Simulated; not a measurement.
The reference is RbCl in the rock salt structure (space group Fm-3m, No. 225; a = 6.698 Å). Axes: x, y, z lie along the cube axes.

Structures relaxed with DFT with PBE, PAW potentials and a 420 eV plane-wave cutoff, no SOC.

Base:

Simulated powder pattern, Mo Kα, λ = 0.71073 Å (kinematic, ideal powder, no thermal factors, no anomalous dispersion; the 14 strongest lines at most, above 2 %, up to 2θ = 40°):

| 2θ (°) | I/Imax (%) | hkl |
|---|---|---|
| 10.55 | 29 | (111) |
| 12.18 | 100 | (200) |
| 17.26 | 79 | (220) |
| 20.27 | 19 | (311) |
| 21.18 | 29 | (222) |
| 24.51 | 14 | (400) |
| 26.74 | 8.8 | (331) |
| 27.45 | 40 | (420) |
| 30.13 | 30 | (422) |
| 32.01 | 6.8 | (333) |
| 34.93 | 9.3 | (440) |
| 36.59 | 6.7 | (531) |
| 37.13 | 19 | (442) |
| 39.21 | 13 | (620) |

After one change:

Simulated powder pattern, Mo Kα, λ = 0.71073 Å (kinematic, ideal powder, no thermal factors, no anomalous dispersion; the 14 strongest lines at most, above 2 %, up to 2θ = 40°):

```csv
2θ (°),I/Imax (%)
10.47,21
10.48,21
10.54,21
11.94,100
12.10,97
12.43,90
16.99,39
17.08,39
17.25,75
17.29,37
17.50,36
21.02,21
21.05,21
21.18,21
```

Task: Name the change that was made.
A) isotropic strain −0.58 %
B) strain tensor (xx, yy, zz, yz, xz, xy) = (−1.95, +0.70, +2.00, +0.28, −0.14, +0.69) %
C) biaxial strain −3.15 %, plane normal [001], relaxed out of plane
D) uniaxial strain ε_zz = +0.51 %

Result: B, strain tensor (xx, yy, zz, yz, xz, xy) = (−1.95, +0.70, +2.00, +0.28, −0.14, +0.69) %. Its volume per atom is 37.82 Å³ against 37.56 Å³, and its space group is P-1 (No. 2).

Stability against distortions was not tested.
